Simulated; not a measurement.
**Effect of uniaxial strain ε_xx = +0.86 % on BaTiO3**

Take BaTiO3 (space group P4mm, No. 99; a = 3.985 Å, c = 4.201 Å) as the base. Axes: x, y, z lie along a, b, c of the conventional cell.

Perturbation: the cell is stretched by 0.86 % along x with no lateral relaxation, atoms relaxed at fixed cell.

Method: PBE, scalar-relativistic without spin-orbit coupling. Settings: 8×8×8 k-points, 0.05 eV Fermi–Dirac smearing.

| quantity | base | changed | shift |
|---|---|---|---|
| volume per atom | 13.35 Å³ | 13.46 Å³ | +0.11 Å³ |
| space group | P4mm (No. 99) | Pmm2 (No. 25) | – |
| shortest interatomic distance | 1.812 Å | 1.809 Å | -0.003 Å |
| energy relative to the base (free energy F) | 0 meV/atom | +0.8 meV/atom | +0.8 meV/atom |
| pressure (mean of the normal stresses, compression positive) | 0.00 GPa | -1.22 GPa | -1.22 GPa |
| band gap | 1.84 eV | 1.83 eV | -0.01 eV |
| gap character | – | indirect, R → Γ | – |
| smallest direct gap | 2.39 eV | 2.37 eV | -0.02 eV |
| stress (xx, yy, zz, yz, xz, xy; compression positive) | – | (-2.15, -0.90, -0.62, 0.00, 0.00, 0.00) GPa | – |

Final structure:

```
CELL_PARAMETERS angstrom
      4.01973     0.00000     0.00000
      0.00000     3.98546     0.00000
      0.00000     0.00000     4.20133
ATOMIC_POSITIONS crystal
  Ti 0.50000 0.50000 0.45776
  Ba 0.00000 0.00000 0.94078
  O  0.50000 0.50000 0.88845
  O  0.50000 0.00000 0.40826
  O  0.00000 0.50000 0.41076
```

Cost of the whole job for the changed cell (relaxation, final SCF and bands): about 2.5 core-minutes (a rough figure).

Whether these cells are dynamically stable was not tested. All final runs are without spin polarisation. Labels are those of the standard path for the cell's own space group.
